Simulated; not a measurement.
Start from CaF₂ in the fluorite structure (space group Fm-3m, No. 225; a = 5.421 Å).

Structures relaxed with PBEsol (PAW, scalar-relativistic without spin-orbit coupling).

Base:

Simulated powder pattern, Cu Kα1, λ = 1.54056 Å (kinematic, ideal powder, no thermal factors, no anomalous dispersion; the 10 strongest lines at most, above 2 %, up to 2θ = 90°):

```tsv
2θ (°)	I/Imax (%)	hkl
28.50	84	(111)
47.40	100	(220)
56.24	31	(311)
69.28	13	(400)
76.55	11	(331)
88.24	24	(422)
```

Modification: K replaces 25.0 % of the Ca, ordered in a cell of 12 atoms (starting symmetry Pmmm) and fully relaxed. The cell is neutral and has no fluorine vacancy to compensate K⁺ on a Ca²⁺ site, so it is one electron short of closed shells.

Starting cell:

```
KCa3F8
1.0
    0.00000    -2.80916    -2.80916
   -5.61833     0.00000     0.00000
    0.00000     5.61833    -5.61833
Ca K F
3 1 8
Direct
  0.00000   0.00000   0.00000
  0.50000   0.50000   0.75000
  0.00000   0.00000   0.50000
  0.50000   0.50000   0.25000
  0.50000   0.75000   0.00000
  0.00000   0.25000   0.75000
  0.50000   0.75000   0.50000
  0.00000   0.25000   0.25000
  0.50000   0.25000   0.00000
  0.00000   0.75000   0.75000
  0.50000   0.25000   0.50000
  0.00000   0.75000   0.25000
```

Question: How do the reflections move or split?

Answer: 
Simulated powder pattern, Cu Kα1, λ = 1.54056 Å (kinematic, ideal powder, no thermal factors, no anomalous dispersion; the 10 strongest lines at most, above 2 %, up to 2θ = 90°):

| 2θ (°) | d (Å) | I/Imax (%) | hkl |
|---|---|---|---|
| 26.99 | 3.301 | 61 | (012) |
| 28.45 | 3.135 | 78 | (110) |
| 43.98 | 2.057 | 29 | (004) |
| 46.16 | 1.965 | 100 | (122) |
| 47.75 | 1.903 | 25 | (200) |
| 53.21 | 1.720 | 19 | (114) |
| 54.52 | 1.682 | 12 | (032) |
| 55.71 | 1.649 | 14 | (212) |
| 66.93 | 1.397 | 13 | (204) |
| 87.86 | 1.110 | 11 | (322) |

The indices refer to each structure's own conventional cell; one index is shown for lines that coincide. The space group is now Pmmm (No. 47).

The missing electron leaves this hypothetical cell metallic in PBEsol, with a moment of 0.92 μB, and the lattice is relaxed in that state. In real K-doped CaF₂, fluorine vacancies would be expected to compensate the charge, so its pattern can differ. Each cell is one ordered arrangement of few atoms, which overstates ordering effects compared with a random alloy. Whether these cells are dynamically stable was not tested.
